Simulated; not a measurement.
System: SiO2 (C222₁, No. 20, 12 atoms in the cell; start mp-7648; a measured phase of this formula has another space group). Method: r²SCAN+rVV10 (plane waves, PAW).

Numerical settings: plane-wave cutoff 560 eV, 8×8×4 k mesh (along the axes of the cell as run), Fermi–Dirac smearing 0.01 eV, scalar-relativistic PAW data made under PBE.

Cell (relaxed at this level):

```cif
data_O8Si4
_chemical_formula_sum 'Si4 O8'
_space_group_name_H-M_alt 'P 1'
_space_group_IT_number 1
_cell_length_a 5.00608
_cell_length_b 5.00608
_cell_length_c 8.07894
_cell_angle_alpha 90.000
_cell_angle_beta 90.000
_cell_angle_gamma 122.238
loop_
_space_group_symop_operation_xyz
  'x, y, z'
loop_
_atom_site_label
_atom_site_type_symbol
_atom_site_fract_x
_atom_site_fract_y
_atom_site_fract_z
_atom_site_occupancy
Si1 Si 0.44482 0.77075 0.56307 1
Si2 Si 0.55518 0.22925 0.06307 1
Si3 Si 0.77075 0.44482 0.43693 1
Si4 Si 0.22925 0.55518 0.93693 1
O1 O 0.14236 0.57333 0.44323 1
O2 O 0.85764 0.42667 0.94323 1
O3 O 0.57333 0.14236 0.55677 1
O4 O 0.42667 0.85764 0.05677 1
O5 O 0.65039 0.34961 0.25000 1
O6 O 0.34961 0.65039 0.75000 1
O7 O 0.27828 0.27828 0.00000 1
O8 O 0.72172 0.72172 0.50000 1
```

### Question
What does this level give for the band gap?

### Answer

- band gap: 6.28 eV (direct)

The computed numbers hold no vibrational or temperature effects.

Computing time: about 110 core-seconds (a rough figure).

A start named mp-… is a Materials Project structure, which need not be a measured phase.
